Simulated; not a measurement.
CdTe under load (space group R3m), r2SCAN with spin-orbit coupling, rigid bands. Condition of this run: uniaxial stress along [111] of -1.5 GPa (compression positive) (the target of the relaxation). Band gap 0.88 eV, N_c = 7.09e17 cm⁻³ and N_v = 5.97e18 cm⁻³ at 300 K, direction-averaged conductivity masses of 0.0975 mₑ (electrons) and 0.359 mₑ (holes). Take k_BT = 0.02585 eV.

Find the intrinsic carrier density and the intrinsic Fermi level.

n_i = √(N_c N_v) exp(−E_g/2k_BT) = 2.06e18 × exp(−17.02) = 8.3e10 cm⁻³. The level lies (k_BT/2) ln(N_v/N_c) = 28 meV from mid-gap (positive towards the conduction band). Each 0.1 eV added to the gap lowers n_i by a factor of 6.9.

What thermal injection velocity √(2k_BT/πm) limits a ballistic channel?

1.72e7 cm/s for electrons and 8.98e6 cm/s for holes, a ratio of √(m_h/m_e) = 1.92, for dilute carriers and the averaged masses. Under this stress holes are much heavier along [111] than across it, so their velocity depends on the channel's direction.

A film of it is 5 nm thick. Estimate the confinement energies in an infinite well.

ħ²π²/(2m t²) = 0.376 eV·nm²/(m/mₑ × t²) gives 154 meV for electrons and 41.9 meV for holes, so the gap would widen to about 1.08 eV. Finite barriers and nonparabolic bands lower this, and with several valleys or bands the heaviest mass along the normal sets the lowest level, not this average.

Rigid bands with the computed gap; masses take one relaxation time for all states. Geometry: cell and atoms relaxed with PBEsol.
